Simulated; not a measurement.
The reference is Rh in the fcc (Cu type) structure (space group Fm-3m, No. 225; a = 3.830 Å). Axes: x, y, z lie along the cube axes.

Now apply this change: tensor shear ε_xy = +0.86 % (engineering shear γ = 0.0172), atoms relaxed at fixed cell.

Levels (PAW): PBE (420 eV, spin-orbit coupling left out); PBE+SOC (420 eV, with spin-orbit coupling).

The geometry is relaxed with PBE.

PBE pressure: 0.1 GPa

With PBE+SOC at the same geometry, the pressure grows by 0.2 GPa (0.1 GPa → 0.3 GPa).

Single points use the geometry relaxed with PBE. The spin-orbit shifts are approximate. The cells carry an imposed strain or load. Stability against distortions was not tested. The runs without spin-orbit coupling are not spin-polarised.
